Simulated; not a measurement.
The parent structure is CrIr3 in the Cu3Au type structure (space group Pm-3m, No. 221; a = 3.7773 Å; ferromagnetic; a cell from a computed database, its experimental status unchecked; relaxed with 0.1 eV smearing). Axes: x, y, z lie along the cube axes.

Method: PBEsol, PAW, cutoff 420 eV, spin-orbit coupling left out.

Before the change:

Pressure: 0.0 GPa

The change: biaxial strain +0.97 %, plane normal [001], relaxed out of plane (Cartesian); in-plane vectors clamped, the third vector and the atoms free.

Problem. What does the calculation give for the out-of-plane strain and pressure after the change?

Solution. The out-of-plane strain comes out as -0.75 %; the pressure (mean of the normal stresses, compression positive) goes from zero to -3.9 GPa.

The magnetic state is the one reached from the starting moments; the real material's order can differ, and small cells can't hold many antiferromagnetic ones. Stability against distortions was not tested.
